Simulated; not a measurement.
Cell and atoms of amorphous B60O90: The frame is taken from the quench, at a set temperature of 300 K (mean kinetic temperature of the stretch 323 K), run with the CHGNet potential and a short-range wall. O atoms were pushed apart under 1.9 Å during the dynamics, to hinder bonds among them. The volume is set by the preparation, not predicted. It is a model cell: composition and starting density were chosen by hand, and all elements were melted together. The stretch lasted under a few ps.

```xyz
150
Lattice="12.5227 0.0000 0.0000 0.0000 12.5227 0.0000 0.0000 0.0000 12.5227" Properties=species:S:1:pos:R:3 pbc="T T T"
B      5.3906     6.6412    11.6729
B      7.9647     8.9740    10.0117
B      3.5580     3.5598     0.9489
B      2.8905     2.3340     9.5629
B      4.4728     5.9396     1.3807
B      3.3578    10.5123    10.0744
B     11.3093     2.1562     7.0569
B      8.7844     9.9375     1.6861
B      1.1584    11.2391     8.9937
B      2.4710     1.0593     5.1121
B      7.8931     3.9722     0.7882
B     10.7201     5.7473     9.0643
B      9.5953     4.3033     5.2764
B      3.1937     3.2252     4.8581
B      8.2700     7.5101     6.0069
B      0.0888     1.2935     5.2068
B      7.2441     0.0821     9.6561
B      0.4357     6.5568     9.0057
B      0.8882     1.0834    10.3493
B      7.8621    12.2290     1.8921
B      0.8733     5.8559     0.3317
B     11.8597     1.5533    12.3312
B      1.7002     5.2175     4.8151
B     11.9725     9.2354     5.7646
B      1.3861     7.4427     6.0328
B      4.3816     3.9353     8.6965
B      8.6848     9.0829     4.1098
B      4.6389     9.9298     5.7326
B     11.4610    10.5590     7.8348
B      0.1221    10.1096     3.6026
B     10.4068     0.5700     5.5627
B      4.3266     1.8142     7.7218
B     10.6589    12.1627    12.3890
B      5.8949    10.4623    10.2393
B      5.8448     7.6810     5.5732
B      8.7508    11.1463     5.6855
B      7.1514     1.9384     2.3702
B      2.6680     7.1316     8.0925
B      9.6160     5.7381     0.7440
B      5.4930    11.2939     1.4642
B      4.9032     2.6598     2.8490
B     10.1923     3.3801     8.9435
B      1.1848     3.2896     0.1679
B      7.8234     3.7323     6.8086
B      9.2766    10.2076    11.7878
B      0.1425    10.9306     1.1728
B     11.7717     5.9408     2.0214
B      0.7266     7.9127    11.1388
B      2.7701     9.8053     3.9169
B      5.2912     6.1545     3.7614
B      1.8203    10.1765    11.9731
B      9.1117    11.3766     8.2542
B      7.6544     5.8898    11.9655
B      7.2592     4.6659     4.6297
B      4.3410    12.3524     6.0929
B      7.9159     2.3732     8.9323
B      4.0875    10.1995     1.9768
B      4.4409     6.3853     9.4066
B      9.0375     7.5345     8.4491
B     11.7634     4.8350     4.2426
O      8.5927     8.9877     2.6985
O      6.0486     2.0805     3.1749
O      4.6552    10.3136     9.7672
O      3.4420     3.5932     9.6516
O      3.0637    10.4319    11.4463
O     10.2901     1.2122     6.7882
O      4.4903     2.7819     1.5699
O      4.4196     6.5802    10.7776
O      1.7595     6.2704     8.6458
O      8.5196    11.1123     7.0565
O     11.2046     2.9711     8.1363
O      9.7566    11.4576    11.6977
O      1.0695     6.8650    11.9191
O      4.3037    11.5799     2.2076
O      1.4170    10.1756     3.9640
O      6.2792     5.1235     3.7440
O      1.9576     1.9990    10.4531
O     11.8083    11.6016     0.3237
O      9.2249     2.5205     9.2064
O      5.1520     6.7522     0.5752
O      3.7035     4.8872     0.8306
O      7.1123     1.4630     9.5937
O      7.3876     3.2276     7.9911
O      5.1694     9.9732     1.0877
O     10.4196    11.0414     8.5756
O      6.5651    11.9858     1.3179
O      1.5208     6.5048     5.0866
O      0.2444    10.6310     8.2119
O      3.3535     1.4437     8.6533
O      1.2002     0.8548     4.5471
O      9.1325     4.5631     1.3444
O     12.3175     1.2975    11.0651
O     11.2137    10.0156     6.6153
O      2.9180     4.6246     5.1134
O      0.1862     7.5149     9.9266
O      7.2576     4.5418    12.2234
O      0.9011    12.3698     9.7318
O      7.9717     8.1619     8.9299
O      4.9712     5.2396     8.7747
O      0.8978     4.5601    12.4035
O      2.6820     2.2707     5.7595
O      6.7012     6.6334    11.2676
O      4.4282     6.1310     2.7217
O     11.5206     0.5688     4.7510
O      0.1726     8.1573     6.1176
O     10.9287     4.1244     4.9886
O      9.4211    12.1970     5.1499
O      8.8382     7.8369     4.7891
O      6.7514     9.4439    10.4919
O      8.9204     6.2601    12.2551
O     11.2813     5.6811     3.2356
O      8.8463     9.5328     0.3457
O      3.9852     2.8838     3.8990
O      2.4006     7.7542     6.9145
O      8.4924    12.0838     9.3037
O      7.9799     0.8960     2.5563
O      6.3403    11.8155    10.2966
O      0.5915     4.5219     4.2807
O      8.6402     4.8654     4.4408
O      3.3003     9.3422     2.6470
O      3.2490    12.5211     5.3025
O      4.9178     0.8135     7.0117
O      4.9486    11.1973     6.0846
O     11.9821     5.7711     8.4499
O     10.8535     6.2514     1.0518
O      9.1266     3.8017     6.4376
O     10.0293     6.9558     9.2444
O      7.3379     2.8245     1.2858
O      0.0021     2.0372     6.3466
O      1.4522    10.6481     0.6869
O      2.4741     2.9322     0.4235
O      5.0534     7.0216     4.7420
O      0.6337     6.1496     1.6878
O      6.8829     4.0471     5.8064
O      4.6966     3.1217     7.6163
O      2.4296    10.6351     9.0941
O      9.1271     7.2369     7.0838
O      0.8451     9.3007    11.3243
O     10.1779     4.5982     9.5756
O      8.8266    11.2627     2.0257
O      8.3104    10.2176     4.8283
O     12.5182     2.5680     0.5149
O      5.5580     8.9550     5.9874
O      3.9135     7.2973     8.6401
O      3.4194     9.6459     5.0811
O     11.7468     9.4618     4.4112
O     10.6265     1.0357     0.0461
O      6.9791     7.1499     6.0636
O     12.2496    10.4280     2.3319
O      9.1487     9.4114    10.6202
```

The numbers are results of PBE, scalar-relativistic without spin-orbit coupling (plane waves to 420 eV, PAW), not measurements. Sampling: the zone centre alone; Fermi-Dirac width 0.02 eV; no spin polarisation.

**Question.** What static pressure (without the ions' kinetic part) does the frame have on this sampling and cutoff?

**Answer.** 0.78 GPa

**Question.** List the forces that the calculation returns.

**Answer.** 
```csv
atom,Fx,Fy,Fz
B1,0.57,-0.09,2.00
B2,0.57,1.42,2.05
B3,-0.36,0.07,-0.01
B4,0.93,0.43,-0.24
B5,-1.12,-1.52,-0.25
B6,-0.07,-0.45,0.80
B7,0.33,-1.12,0.40
B8,-0.53,-1.11,0.04
B9,1.03,0.21,1.27
B10,-2.21,0.70,0.93
B11,1.52,-0.08,0.75
B12,0.26,1.61,-0.10
B13,-1.09,0.42,-1.22
B14,-1.37,2.16,2.82
B15,1.74,-0.52,0.50
B16,-0.29,-1.42,-0.29
B17,1.34,-0.16,0.58
B18,0.81,-0.51,-0.01
B19,1.54,-0.95,-0.03
B20,-1.18,-0.49,0.84
B21,0.25,0.44,-0.54
B22,0.92,2.68,-0.45
B23,-0.04,-2.04,-0.20
B24,-0.59,-0.33,-0.51
B25,-0.81,1.24,0.41
B26,0.64,2.27,-0.19
B27,-0.99,-1.00,0.05
B28,-0.92,-1.09,-1.22
B29,-0.36,0.26,0.37
B30,0.15,-1.28,-0.85
B31,-0.97,-1.87,-0.19
B32,-0.62,-0.66,-0.01
B33,0.81,1.35,0.56
B34,1.61,1.59,-0.42
B35,-0.09,1.23,0.96
B36,0.79,1.02,1.40
B37,-0.48,1.70,-1.71
B38,0.17,0.01,-0.50
B39,0.89,-1.92,1.27
B40,-2.80,-1.67,0.53
B41,-2.64,0.29,0.45
B42,0.78,0.15,0.01
B43,-1.00,-0.23,1.37
B44,-1.88,-0.48,-1.02
B45,-0.62,-1.80,-2.22
B46,0.89,-0.36,-1.93
B47,1.48,1.28,-0.75
B48,-0.05,0.67,-0.87
B49,-1.75,-0.59,-1.13
B50,0.64,-2.57,-0.87
B51,-1.52,-1.43,0.09
B52,0.04,1.23,1.21
B53,-1.30,-1.35,-1.19
B54,0.05,0.75,0.82
B55,0.49,3.14,2.14
B56,-0.06,0.09,0.20
B57,0.68,0.32,-0.13
B58,1.49,-2.86,1.26
B59,1.92,-2.59,-1.06
B60,1.82,0.90,-2.61
O61,0.83,0.56,0.23
O62,1.96,-0.55,0.61
O63,-0.60,-0.46,-0.44
O64,0.41,0.14,-0.19
O65,-1.08,0.25,-0.30
O66,0.66,0.76,-0.93
O67,0.51,-0.11,0.18
O68,-0.76,0.07,-0.51
O69,-0.53,0.16,0.15
O70,-0.46,-0.42,-0.20
O71,1.56,0.32,-0.82
O72,-0.41,0.41,0.13
O73,0.39,-0.24,1.60
O74,0.06,0.51,0.39
O75,2.14,0.05,0.69
O76,0.57,0.76,0.50
O77,-2.39,-0.92,0.30
O78,1.08,-1.01,0.78
O79,-0.97,-1.47,1.16
O80,0.81,0.48,-2.14
O81,0.38,1.51,0.11
O82,-0.41,-0.08,-0.50
O83,-0.48,0.05,-0.40
O84,0.23,-0.67,-0.29
O85,0.35,0.06,-0.13
O86,3.66,1.55,-0.18
O87,-0.43,1.50,0.07
O88,0.37,-0.02,-0.11
O89,0.24,-0.65,-0.67
O90,1.72,0.61,0.17
O91,-1.86,-0.55,-0.79
O92,-0.73,-0.10,-0.02
O93,0.03,-0.65,-0.77
O94,-0.84,-1.40,-0.79
O95,-0.42,0.73,-0.22
O96,0.48,1.13,0.69
O97,0.36,0.30,-0.78
O98,-0.82,0.94,0.17
O99,-1.03,-1.26,0.42
O100,-0.16,2.25,-0.55
O101,0.58,0.77,-1.41
O102,1.42,-0.20,0.81
O103,-0.14,0.25,-0.06
O104,-1.02,0.95,0.38
O105,1.23,-0.51,0.70
O106,-1.50,-0.33,1.45
O107,0.67,1.11,-0.15
O108,-0.05,2.20,-0.73
O109,-0.18,-0.32,-0.30
O110,-0.78,2.05,-1.12
O111,0.08,-0.87,2.01
O112,-0.02,-0.09,2.92
O113,1.96,-0.76,-2.59
O114,-0.32,0.10,-0.27
O115,-0.36,-0.86,-1.86
O116,1.07,-0.91,-0.41
O117,-0.62,-0.16,-0.09
O118,0.86,0.04,0.77
O119,-0.12,-0.13,-0.94
O120,-0.20,0.80,1.31
O121,0.41,-0.55,-0.46
O122,-0.98,-1.40,-2.11
O123,1.70,-1.88,0.43
O124,-0.66,-0.09,0.66
O125,-0.35,-0.08,-0.86
O126,1.29,-0.34,1.59
O127,-0.57,-0.54,-0.52
O128,0.45,-0.22,1.21
O129,-0.61,0.81,0.71
O130,-0.62,0.71,-0.07
O131,-0.68,-1.37,0.16
O132,-0.98,0.26,-0.17
O133,-1.75,-0.87,-0.32
O134,-0.03,0.00,0.47
O135,0.20,0.66,0.88
O136,-0.90,0.41,-0.44
O137,-0.43,0.62,-0.27
O138,1.50,-0.35,0.64
O139,-0.06,0.38,-0.45
O140,-0.54,1.25,-0.33
O141,-0.22,-1.89,-1.20
O142,0.53,-1.50,-0.36
O143,-0.13,0.59,0.27
O144,-1.44,2.08,-1.62
O145,1.18,0.50,0.31
O146,-0.08,0.94,-0.16
O147,-0.91,-0.96,0.69
O148,0.14,-0.58,0.55
O149,-1.10,0.36,0.78
O150,-0.83,0.29,-0.39
```
(forces in eV/Å)
